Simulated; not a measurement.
**Response to strain in LiC**

The parent structure is LiC (space group Immm, No. 71; a = 3.574 Å, b = 4.805 Å, c = 5.305 Å).

Strains are applied to the cell and any free atomic positions relax.

Computed with PBEsol (PAW; 420 eV plane waves; no spin-orbit coupling), earlier PAW set.

| isotropic strain (%) | band gap (eV) |
|---|---|
| -4.52 | 2.86 |
| 0 | 3.16 |
| 0.52 | ? |
| 2.22 | 3.28 |
| 5.79 | 3.44 |

Task: Fit E_g = E₀ + Dε (ε in %) to the rows shown and predict the withheld row.

Result: Least squares on the printed values gives E₀ = 3.14 eV, D = 56.5 meV per % of strain (largest residual 0.02 eV); this predicts 3.17 eV, and the run gives 3.19 eV, 0.02 higher.

Whether these cells are dynamically stable was not tested.
